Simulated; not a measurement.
Effect of isotropic strain +2.54 % on hypothetical Pm-3n SiC

The reference is SiC (space group Pm-3n, No. 223; a = 5.331 Å; a hypothetical phase, not in the database extracts checked).

The change: the cell is scaled by 1.0254 in all directions, atoms relaxed at fixed cell.

Calculations: plane-wave PAW DFT at the PBEsol level (unnamed code 420 eV), no spin-orbit coupling. Settings: 5×5×5 k-points, 0.05 eV Fermi–Dirac smearing.

| quantity | base | changed | shift |
|---|---|---|---|
| space group | Pm-3n (No. 223) | Pm-3n (No. 223) | – |
| shortest interatomic distance | 1.885 Å | 1.933 Å | +0.048 Å |
| energy relative to the base (free energy F) | 0 meV/atom | +37 meV/atom | +37 meV/atom |
| pressure | 0.00 GPa | -11.21 GPa | -11.21 GPa |
| band gap | 1.75 eV | 1.73 eV | -0.02 eV |
| gap character | indirect, Γ → Γ–X (75 % along) | indirect, Γ → Γ–X (75 % along) | – |
| smallest direct gap at the sampled k-points (the true minimum lies between them, slightly lower) | 1.96 eV | 1.95 eV | -0.015 eV |
| mean gap deformation potential ΔEg/Δln V | – | -0.3 eV | – |
| electron mass | 0.51 mₑ along k, 0.35 mₑ across (off the special points) | 0.52 mₑ along k, 0.34 mₑ across (off the special points) | – |
| valley order (the lowest conduction-band minima on the path, energy above the VBM, named in the base's zone) | a point along ⟨100⟩, about 0.4 Å⁻¹ from Γ 1.75 eV; a point along ⟨110⟩, about 0.2 Å⁻¹ from Γ 2.39 eV; a point along ⟨111⟩, about 0.2 Å⁻¹ from Γ 2.45 eV | a point along ⟨100⟩, about 0.4 Å⁻¹ from Γ 1.73 eV; a point along ⟨110⟩, about 0.2 Å⁻¹ from Γ 2.36 eV; a point along ⟨111⟩, about 0.3 Å⁻¹ from Γ 2.42 eV | – |

Final structure:

```xyz
12
Lattice="5.4667 0.0000 0.0000 0.0000 5.4667 0.0000 0.0000 0.0000 5.4667" Properties=species:S:1:pos:R:3 pbc="T T T"
Si     1.3667     0.0000     2.7334
Si     2.7334     1.3667     0.0000
Si     2.7334     4.1001     0.0000
Si     4.1001     0.0000     2.7334
Si     0.0000     2.7334     4.1001
Si     0.0000     2.7334     1.3667
C      1.3667     2.7334     0.0000
C      0.0000     1.3667     2.7334
C      0.0000     4.1001     2.7334
C      4.1001     2.7334     0.0000
C      2.7334     0.0000     4.1001
C      2.7334     0.0000     1.3667
```

Masses are band curvatures over ±0.01 Å⁻¹ around the edge. Along k means along the line from Γ to the band edge. Valley positions are those of the nearest points on a coarsely sampled path, so the apparent move of the ⟨111⟩ valley from 0.2 to 0.3 Å⁻¹ is not resolved. Stability against distortions was not tested.
